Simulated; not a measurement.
Surface energy of the (100) surface of rock-salt SnTe in its 1x1 cell (cut with top plane Sn + Te, bottom plane Sn + Te), outermost plane spacing 3.20 Å in the ideal cut, worked from total energies, which count from the potentials' own zero.

Level of theory: PBE (plane waves to 420 eV, PAW).

Set-up: 10 atoms, Sn5Te5, 12.8 Å thick at the start; mesh 6x6x1; 0.025 eV smearing; dipole correction on; all atoms relaxed; symmetry of the start imposed; no spin, no spin-orbit, no U.

```tsv
quantity	value
slab, Sn5Te5	-65023.3200 eV
bulk cell, SnTe, on the slab's in-plane mesh	-13004.7457 eV
area of one face	20.544 Å²
```

What surface energy follows, as the mean over the slab's two faces?

the slab holds N = 5 bulk cells, so E(slab) − N·E(bulk) = 0.408 eV. Divided by 2A = 41.09 Å² this is 9.9 meV/Å², and with 1 eV/Å² = 16.02 J/m², γ = 0.16 J/m².
